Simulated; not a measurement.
System: cubic perovskite RbCaF₃ (cubic form, which distorts at low temperature). Method: PBEsol-D3(BJ) (PAW).

Numerical settings: plane-wave cutoff 520 eV, 8×8×8 k mesh, Fermi–Dirac smearing 0.01 eV, scalar-relativistic PAW data made under PBE.

Computed at the level's own relaxed cell.

### Question
Predict the bulk modulus, pressure derivative B′ of the bulk modulus, band gap, smallest direct gap on the k points sampled and volume per atom.

### Answer

* **bulk modulus**: 56.6 GPa
* **pressure derivative B′ of the bulk modulus**: 4.7
* **band gap**: 6.66 eV
* **smallest direct gap on the k points sampled**: 6.77 eV
* **volume per atom**: 17.00 Å³/atom

Note: the relaxation could not lower the start's symmetry, so the cell can be a saddle point above a distorted one.

Spin–orbit coupling is not included.

Computed values are for the static lattice.
